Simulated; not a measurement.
**A O vacancy (surface) in a 2x1 cell of the 1x1 (100) surface of monoclinic HfO2 (cut with top plane 2 O)**

Host crystal: monoclinic HfO2, with a band gap (PBE, scalar-relativistic without spin-orbit coupling).

Method: r2SCAN, at the PBE geometry (plane waves to 500 eV, PAW).

Model: 47-atom slab, 9.3 Å thick at the start (thin: gaps and levels are the slab's own), 2x4x1 mesh, Fermi-Dirac 0.01 eV, dipole correction, single point; no symmetry held, on the structure that PBE left; spin-polarised from one start with parallel moments (other orders not tried), no spin-orbit, no U. The total moment vanished, but the slab isn't non-magnetic: regions of up and down spin remain and cancel (absolute magnetisation 0.80 μB a cell), and the energy and gap are those of this state. The program's check for a lower electronic state was not made.

```
Property                                                                               Result
----------------------------------------------------------------------------------  ---------
formation energy against ½ O2(g) at the same level                                    6.77 eV
gap of the slab on its k-mesh                                                         0.70 eV
highest filled level below the top vacuum level                                       4.21 eV
change of the step from the bottom to the top vacuum level, against the clean slab  -0.035 eV
magnetic moment of the cell                                                           0.00 μB
```
